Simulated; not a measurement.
## Predicting one run from its neighbours: the energy against the cutoff, HfO2 (I4mm, 3 atoms in the cell)

```
CELL_PARAMETERS angstrom
      0.00000     2.53238     2.53238
      2.53238     0.00000     2.53238
      2.53238     2.53238     0.00000
ATOMIC_POSITIONS crystal
  Hf 0.00987 0.00987 0.99013
  O  0.25000 0.25000 0.25000
  O  0.75000 0.75000 0.75000
```

Computed with PBE (plane waves, PAW).

Base settings: basis.ecutwfc = 30.9 Ry; kpoints.mp_grid.grid = 8 8 8; hamiltonian.xc = pbe; hamiltonian.pseudopotentials = {kind: paw} (the program's default PAW files); scf.occupations.method = fermi_dirac; scf.occupations.width = 0.0015 Ry.

The last step of the ladder, which sets the zero, is basis.ecutwfc = 74.2 Ry.

The starting cell has typed, rounded lattice constants, without a prior relaxation at this level. Its lattice was rescaled by up to half a per cent. One atom was moved a little off its site on purpose.

An empirical form for the window shown: the miss falls exponentially with the largest wave vector, which goes as √cutoff: ln(ΔF) = a + b·√cutoff.

| basis.ecutwfc | √cutoff (√Ry) | F less the last step's (meV/atom) | ln of it |
|---|---|---|---|
| 18.4 Ry | 4.290 | 1486.10 | 7.304 |
| 21.7 Ry | 4.658 | ? | ? |
| 24.6 Ry | 4.960 | 111.44 | 4.713 |
| 27.9 Ry | 5.282 | 26.58 | 3.280 |
| 30.9 Ry | 5.559 | 6.23 | 1.829 |

### Question
Fit the line to the 4 rows given and predict the withheld one.

### Answer
Means: x̄ = 5.0228, ȳ = 4.2815. Σ(x − x̄)(y − ȳ) = -3.817 and Σ(x − x̄)² = 0.8956, so b = -4.261 and a = ȳ − b·x̄ = 25.684; ΔF halves for each 0.16 in √cutoff. The largest residual of the fitted rows is 0.17. At x = 4.658 the line gives 5.836, that is 342 meV/atom. The run gave 371.69 meV/atom, a miss of 29.69 meV/atom (8 %). The table is a window of a longer ladder. The rows were chosen because the form fits them, the withheld one included, so this shows the method and is no test of the form.

Left out of this page: 11 runs of the series outside the window shown, repeating another row's setting, or not comparable.

Keys are those of the program.
